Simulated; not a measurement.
**Element substitutions in GaSb**

Start from GaSb in the zinc blende structure (space group F-43m, No. 216; a = 6.214 Å).

Each row replaces one element on all its sites; cell and atoms are relaxed.

Level of theory: PBE, PAW, cutoff 420 eV, no spin-orbit coupling, earlier PAW set.

Candidates:
(a) Sb → Al
(b) Sb → N
(c) Ga → V

For the base:

- Lattice parameter a = 6.214 Å

**Question.** Order them by lattice parameter a, highest first.

**Answer.** (c) Ga → V (6.179 Å), (a) Sb → Al (5.920 Å), (b) Sb → N (4.549 Å)

Other magnetic orders, which the real material may have, were not ruled out. No phonon test of stability was made. As relaxed here, AlGa and VSb are hypothetical phases, not in the database extracts checked. Spin-polarised in the final run: VSb; the other runs are not. This is not the structure that GaN has at room temperature and ambient pressure.
